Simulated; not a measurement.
## Pressure series in Cs2AgBiBr6

The reference is Cs$_{2}$AgBiBr$_{6}$ (space group Fm-3m, No. 225).

```xyz
10
Lattice="0.0000 5.4982 5.4982 5.4982 0.0000 5.4982 5.4982 5.4982 0.0000" Properties=species:S:1:pos:R:3 pbc="T T T"
Bi     0.0000     0.0000     0.0000
Ag     5.4982     5.4982     5.4982
Cs     2.7491     2.7491     2.7491
Cs     8.2472     8.2472     8.2472
Br     5.4982     2.8090     5.4982
Br     8.1873     5.4982     5.4982
Br     5.4982     8.1873     5.4982
Br     2.8090     5.4982     5.4982
Br     5.4982     5.4982     2.8090
Br     5.4982     5.4982     8.1873
```

Cell and atoms are relaxed at each pressure.

Method: LDA (PAW, scalar-relativistic without spin-orbit coupling).

Notes on the quantities. enthalpy: H = E + PV relative to the base's energy.

```tsv
variant	shortest interatomic distance	density	enthalpy	electron mass	width of the top valence band
base	2.689 Å	5.31 g/cm³	–	0.36 mₑ along k, 0.24 mₑ across (at L)	1.40 eV
pressure −2 GPa	2.775 Å	4.93 g/cm³	-0.43 eV/atom	0.35 mₑ along k, 0.24 mₑ across (at L)	1.17 eV
pressure −1 GPa	2.726 Å	5.13 g/cm³	-0.21 eV/atom	0.36 mₑ along k, 0.24 mₑ across (at L)	1.29 eV
pressure 0.3 GPa	2.679 Å	5.35 g/cm³	+0.06 eV/atom	0.36 mₑ along k, 0.24 mₑ across (at L)	1.43 eV
pressure 0.7 GPa	2.667 Å	5.41 g/cm³	+0.14 eV/atom	0.36 mₑ along k, 0.24 mₑ across (at L)	1.47 eV
pressure 1.5 GPa	2.645 Å	5.53 g/cm³	+0.30 eV/atom	0.37 mₑ along k, 0.24 mₑ across (at L)	1.54 eV
pressure 3 GPa	2.611 Å	5.72 g/cm³	+0.60 eV/atom	0.37 mₑ along k, 0.24 mₑ across (at L)	1.67 eV
pressure 5 GPa	2.574 Å	5.94 g/cm³	+0.98 eV/atom	0.38 mₑ along k, 0.23 mₑ across (at L)	1.82 eV
pressure 7.5 GPa	2.536 Å	6.18 g/cm³	+1.43 eV/atom	0.38 mₑ along k, 0.23 mₑ across (at L)	1.98 eV
pressure 10 GPa	2.505 Å	6.40 g/cm³	+1.87 eV/atom	0.38 mₑ along k, 0.23 mₑ across (at L)	2.13 eV
```

Spin-orbit coupling, missing from the scalar runs, can matter with Bi. The levels and masses belong to the bands next to the band gap. Load acts through the strain it causes; cell and atoms are relaxed under it. Effective masses come from finite differences of ±0.01 Å⁻¹. Along k means along the line from Γ to the band edge. Whether these cells are dynamically stable was not tested. Competing high-pressure phases were not computed.
